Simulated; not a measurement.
System: ZrSiO₄ (I4₁/amd, No. 141). Method: r²SCAN (plane waves, PAW).

Run with plane-wave cutoff 600 eV, 10×10×10 k mesh, finite displacements, scalar-relativistic PAW data made under PBE.

Cell (relaxed at this level):

```
CELL_PARAMETERS angstrom
     -3.31169     3.31169     2.99419
      3.31169    -3.31169     2.99419
      3.31169     3.31169    -2.99419
ATOMIC_POSITIONS crystal
  Zr 0.75000 0.25000 0.50000
  Zr 0.00000 0.00000 0.00000
  Si 0.25000 0.75000 0.50000
  Si 0.50000 0.50000 0.00000
  O  0.13688 0.32090 0.81598
  O  0.07090 0.75492 0.68402
  O  0.50492 0.32090 0.18402
  O  0.07090 0.38688 0.31598
  O  0.61312 0.92910 0.68402
  O  0.67910 0.86312 0.18402
  O  0.24508 0.92910 0.31598
  O  0.67910 0.49508 0.81598
```

Estimate the high-frequency dielectric constant (mean over three axes) and dielectric constant ε0 (ions relaxed) (mean over three axes) that the calculation returns.


high-frequency dielectric constant (mean over three axes): 3.88
dielectric constant ε0 (ions relaxed) (mean over three axes): 12.4

It cost roughly 70 core-minutes of CPU time.
